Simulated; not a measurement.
Data:

```xyz
2
Lattice="4.0692 0.0000 0.0000 0.0000 4.0692 0.0000 2.0346 -2.0346 2.9083" Properties=species:S:1:pos:R:3 pbc="T T T"
Br     0.0000     0.0000     0.0000
Ag     2.0346     2.0346     0.0000
```

No spin polarisation.

Method: r2SCAN, PAW, cutoff 500 eV, scalar-relativistic without spin-orbit coupling. Settings: 10×10×10 k-points, 0.05 eV Fermi–Dirac smearing.

Problem. Estimate the band gap.

Solution. 1.26 eV.

Problem. Predict the smallest direct gap.

Solution. 3.20 eV.

The cells carry an imposed strain or load. Whether these cells are dynamically stable was not tested. The cell was made from AgBr in the rock salt structure (space group Fm-3m, No. 225) by this change: biaxial strain −0.52 %, plane normal [001], relaxed out of plane.
